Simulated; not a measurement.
# A computed series for Mg2Sn: response to strain

The reference is Mg₂Sn (space group Fm-3m, No. 225; a = 6.818 Å; relaxed with 0.1 eV smearing). Axes: x, y, z lie along the cube axes.

Strains are applied to the cell and any free atomic positions relax; under biaxial strain the out-of-plane vector relaxes too.

The values are results of plane-wave PAW DFT at the PBE level (unnamed code 420 eV), no spin-orbit coupling, not measurements.

Notes on the quantities. pressure: mean of the normal stresses, compression positive; energy relative to the base: free energy F.

```json
[
 {"variant": "base", "pressure": "0.0 GPa", "out-of-plane strain": "–", "energy relative to the base": "0 meV/atom"},
 {"variant": "biaxial strain −3.00 %, plane normal [001], relaxed out of plane", "pressure": "1.7 GPa", "out-of-plane strain": "+2.20 %", "energy relative to the base": "+12 meV/atom"},
 {"variant": "biaxial strain −2.00 %, plane normal [001], relaxed out of plane", "pressure": "1.1 GPa", "out-of-plane strain": "+1.46 %", "energy relative to the base": "+5.3 meV/atom"},
 {"variant": "biaxial strain −1.00 %, plane normal [001], relaxed out of plane", "pressure": "0.5 GPa", "out-of-plane strain": "+0.73 %", "energy relative to the base": "+1.3 meV/atom"},
 {"variant": "biaxial strain −0.50 %, plane normal [001], relaxed out of plane", "pressure": "0.3 GPa", "out-of-plane strain": "+0.35 %", "energy relative to the base": "+0.3 meV/atom"},
 {"variant": "biaxial strain +0.50 %, plane normal [001], relaxed out of plane", "pressure": "-0.2 GPa", "out-of-plane strain": "-0.37 %", "energy relative to the base": "+0.3 meV/atom"},
 {"variant": "biaxial strain +1.00 %, plane normal [001], relaxed out of plane", "pressure": "-0.5 GPa", "out-of-plane strain": "-0.74 %", "energy relative to the base": "+1.2 meV/atom"},
 {"variant": "biaxial strain +1.50 %, plane normal [001], relaxed out of plane", "pressure": "-0.7 GPa", "out-of-plane strain": "-1.11 %", "energy relative to the base": "+2.7 meV/atom"},
 {"variant": "biaxial strain +2.00 %, plane normal [001], relaxed out of plane", "pressure": "(withheld)", "out-of-plane strain": "(withheld)", "energy relative to the base": "(withheld)"},
 {"variant": "biaxial strain +3.00 %, plane normal [001], relaxed out of plane", "pressure": "-1.3 GPa", "out-of-plane strain": "-2.22 %", "energy relative to the base": "+10 meV/atom"}
]
```

### Question
Some entries are withheld; estimate them.

### Answer

- biaxial strain +2.00 %, plane normal [001], relaxed out of plane, pressure: -0.9 GPa
- biaxial strain +2.00 %, plane normal [001], relaxed out of plane, out-of-plane strain: -1.49 %
- biaxial strain +2.00 %, plane normal [001], relaxed out of plane, energy relative to the base: +4.8 meV/atom

Stability against distortions was not tested.
